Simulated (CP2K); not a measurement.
A user runs CP2K on Ge3Bi4O12 (I-43d, 38 atoms in the cell) and asks whether the run is sound. The aim is a self-consistent single point with DFT LDA (Pade form), GPW, DZVP-MOLOPT-SR-GTH basis, GTH-PADE potentials (GTH_POTENTIALS).

Cell that was meant: a = 9.0988 Å, b = 9.0988 Å, c = 9.0988 Å, α = 109.47°, β = 109.47°, γ = 109.47°.

Part of the input:

```
    &END QS
    &MGRID
      CUTOFF 450
      REL_CUTOFF 5
      NGRIDS 4
    &END MGRID
    &SCF
```

The program printed (abridged):

```
 GLOBAL| Method name                                                        CP2K
   [... lines left out ...]
                          208               208.000                        1.000

 Number of electrons:                                                        208
 Number of occupied orbitals:                                                104
 Number of molecular orbitals:                                               137

 Number of orbital functions:                                                494
 Number of independent orbital functions:                                    494
 SCF WAVEFUNCTION OPTIMIZATION

  Step     Update method      Time    Convergence         Total energy    Change
     1 NoMix/Diag. 0.40E+00      -     1.49060609      -455.4552690700 -4.55E+02
     2 Broy./Diag. 0.40E+00      -     0.40084183      -418.5311867055  3.69E+01
     3 Broy./Diag. 0.40E+00      -     0.04328977      -463.8497565046 -4.53E+01
     4 Broy./Diag. 0.40E+00      -     0.07801216      -456.6037897338  7.25E+00
     5 Broy./Diag. 0.40E+00      -     0.00559364      -456.6936652751 -8.99E-02
     6 Broy./Diag. 0.40E+00      -     0.00327114      -456.3813499296  3.12E-01
   [... lines left out ...]
     8 Broy./Diag. 0.40E+00      -     0.00084561      -456.4334935658 -7.03E-02
     9 Broy./Diag. 0.40E+00      -     0.00011230      -456.4267996143  6.69E-03
    10 Broy./Diag. 0.40E+00      -     0.00003215      -456.4311258041 -4.33E-03
    11 Broy./Diag. 0.40E+00      -     0.00001051      -456.4322002249 -1.07E-03
    12 Broy./Diag. 0.40E+00      -     0.00000331      -456.4316445447  5.56E-04
    13 Broy./Diag. 0.40E+00      -     0.00000138      -456.4316842561 -3.97E-05
    14 Broy./Diag. 0.40E+00      -     0.00000056      -456.4316934213 -9.17E-06
  *** SCF run converged in    14 steps ***

  Overlap energy of the core charge distribution:               0.00000396879872
  Self energy of the core charge distribution:              -1127.69128489993409
  Core Hamiltonian energy:                                    317.93330338380736
  Hartree energy:                                             456.10321616156318
  Exchange-correlation energy:                               -102.77693203552246
  Electronic entropic energy:                                  -0.00000000000000
  Fermi energy:                                                 0.17759859268292

  Total energy:                                              -456.43169342128738
  Total energy (extrapolated to T->0):                       -456.43169342128738

   [... lines left out ...]
 STRESS|                        x                   y                   z
 STRESS|      x        4.11781382444E+05  -4.02717709159E+04  -6.97527559394E+04
 STRESS|      y       -4.02717709159E+04   3.83304944761E+05  -9.86452344397E+04
 STRESS|      z       -6.97527559394E+04  -9.86452344397E+04   2.69399210595E+05
 STRESS| 1/3 Trace                                             3.54828512600E+05
```

Question: Can these results be used? Check the input.

Answer: The run is not sound. The fault is a REL_CUTOFF that is far too low. It sets which level of the multigrid each product of Gaussians is mapped to, so at 5 Ry sharp products land on grids too coarse to resolve them, although the finest grid (CUTOFF 450) is unchanged. To fix it, raise REL_CUTOFF. The run converged in 14 iterations without an error; against the sound input the free energy goes down by 1.98 eV/atom, the pressure goes from -3.57 to 35.48 GPa, the largest force goes from 0.513 to 34.98 eV/Å and the gap on the mesh goes from 3.655 to 3.970 eV.

An input that runs soundly differs in these lines (not the only fix; some lines may just follow from the change or write a value another way):
```diff
-      REL_CUTOFF 5
+      REL_CUTOFF 60
```

With that input, the run converged in 11 iterations: free energy E − TS -12345.0284 eV; top of the valence band (on the code's own zero) 2.85 eV; gap on the k-point mesh 3.66 eV; pressure -3.57 GPa; largest force (vector length) 0.513 eV/Å (DFT LDA (Pade form), GPW, DZVP-MOLOPT-SR-GTH basis, GTH-PADE potentials (GTH_POTENTIALS)).

On the sound input: the starting cell comes from a database of computed structures (which also holds hypothetical and non-ambient phases and stackings), without a prior relaxation at this level. Spin-orbit coupling is off. Values carry the incompleteness of an atom-centred basis. With a pressure of about -4 GPa the cell is away from its equilibrium volume at this level.
